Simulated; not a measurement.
Start from SnF₄ (space group I4/mmm, No. 139; a = 4.105 Å, c = 8.177 Å; layered, stacked along the Cartesian z axis). Axes: x, y, z lie along a, b, c of the conventional cell.

Modification: strain tensor (xx, yy, zz, yz, xz, xy) = (+1.02, +1.00, −1.07, +0.82, +0.49, +0.74) %, atoms relaxed at fixed cell.

Levels (PAW): PBEsol (420 eV, without spin-orbit coupling); r2SCAN (500 eV, no spin-orbit coupling); HSE06 (420 eV, spin-orbit coupling left out).

At the geometry relaxed with PBEsol, these levels gave the following band gaps, in shuffled order: (a) 3.26 eV, (b) 4.09 eV, (c) 5.53 eV.

Q: Match each gap to its level.

A: (a) PBEsol; (b) r2SCAN; (c) HSE06.

Single points use the geometry relaxed with PBEsol. HSE06 gaps are upper bounds (no full band path). No phonon test of stability was made. No dispersion term is included in the PBEsol runs.
